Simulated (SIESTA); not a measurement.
**Converging the SCF threshold: BN (R3m, 2 atoms in the cell)**

```xyz
2
Lattice="0.0000 1.7985 1.7985 1.7985 0.0000 1.7985 1.7985 1.7985 0.0000" Properties=species:S:1:pos:R:3 pbc="T T T"
B      0.0289     0.0289     0.0289
N      0.8992     0.8992     0.8992
```

Method: GGA PBE, numerical atomic orbitals DZP, PseudoDojo PBE standard norm-conserving potentials (rewritten from UPF to PSML) in SIESTA 5.4.2.

Base settings: XC.functional = GGA; XC.authors = PBE; potentials = PseudoDojo PBE standard; PAO.BasisSize = DZP; PAO.EnergyShift = 0.01 Ry; MeshCutoff = 300 Ry; kgrid.MonkhorstPack = 5 5 5; OccupationFunction = FD; ElectronicTemperature = 0.02 eV; MaxSCFIterations = 150.

In this ladder: SCF.DM.Tolerance = default; SCF.DM.Converge = false; SCF.H.Converge = false; SCF.FreeE.Converge = true.

The mesh stays at the base's, so the ladder's end is converged at best in this setting alone.

Only quantities that move along the ladder and can be compared are tabulated.

The starting cell has typed, rounded lattice constants, without a prior relaxation at this level. Its lattice was rescaled by up to half a per cent. One atom was moved a little off its site on purpose. Values carry the incompleteness of an atom-centred basis. In the base run, with a pressure of about 11 GPa the cell is away from its equilibrium volume at this level. In the base run, forces exceed 1 eV/Å. A gap is left out here, as mesh or smearing make it unsure.

Steps (SCF.FreeE.Tolerance): 1.0E-01 eV; 1.0E-02 eV; 1.0E-03 eV; 1.0E-04 eV; 1.0E-05 eV; 1.0E-06 eV; 1.0E-07 eV; 1.0E-08 eV; 1.0E-10 eV; 1.0E-12 eV.

Task: What is the coarsest SCF.FreeE.Tolerance that holds the forces within 0.005 eV/Å of the last step, with all finer ones?

Result: 1.0E-03 eV; the step before is off by 0.018 eV/Å.

Task: What is the coarsest SCF.FreeE.Tolerance that holds the free energy within 1 meV/atom of the last step, with all finer ones?

Result: 1.0E-03 eV; the step before is off by 2.2 meV/atom.

Task: What is the coarsest SCF.FreeE.Tolerance that holds the pressure within 0.5 GPa of the last step, with all finer ones?

Result: 1.0E-03 eV; the step before is off by 0.78 GPa.

| SCF.FreeE.Tolerance | free energy less the last step's (meV/atom) | pressure (GPa) | largest difference of a force vector from the last step's (eV/Å) |
|---|---|---|---|
| 1.0E-01 eV | 2.19 | 10.41 | 0.018 |
| 1.0E-02 eV | 2.19 | 10.41 | 0.018 |
| 1.0E-03 eV | 0.00 | 11.23 | 0.001 |
| 1.0E-04 eV | 0.00 | 11.23 | 0.001 |
| 1.0E-05 eV | 0.00 | 11.23 | 0.001 |
| 1.0E-06 eV | 0.00 | 11.21 | 0.000 |
| 1.0E-07 eV | 0.00 | 11.20 | 0.000 |
| 1.0E-08 eV | 0.00 | 11.20 | 0.000 |
| 1.0E-10 eV | 0.00 | 11.20 | 0.000 |
| 1.0E-12 eV | 0.00 | 11.20 | 0.000 |

Two neighbours can agree and both be off: 1.0E-01 eV and 1.0E-02 eV differ by 0.00 meV/atom in the free energy, yet lie about 2.2 meV/atom from the last step.
